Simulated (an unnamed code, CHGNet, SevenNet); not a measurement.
**L1₀ (CuAu-type) FePd: properties by level of theory**

| level (code) | equilibrium lattice constant a (Å) | c axis length (Å) |
|---|---|---|
| CHGNet 0.3.0 | 2.782 | 3.582 |
| CHGNet-r²SCAN | 2.714 | 3.728 |
| SevenNet-0 | 2.690 | 3.811 |
| B3LYP (VWN-RPA form) (unnamed code) | 2.782 | ? |
| PBE0 (unnamed code) | 2.753 | ? |

Problem. Complete the blanks.

Solution. 
- B3LYP (VWN-RPA form) (unnamed code), c axis length (Å): 3.796
- PBE0 (unnamed code), c axis length (Å): 3.738

The unnamed code's density-functional and Hartree–Fock values are scalar-relativistic unless marked +SOC, with PAW data made under PBE.

Spin-polarised runs: B3LYP (VWN-RPA form) (parallel moments), PBE0 (parallel moments).

Static lattice: no zero-point or thermal effects.
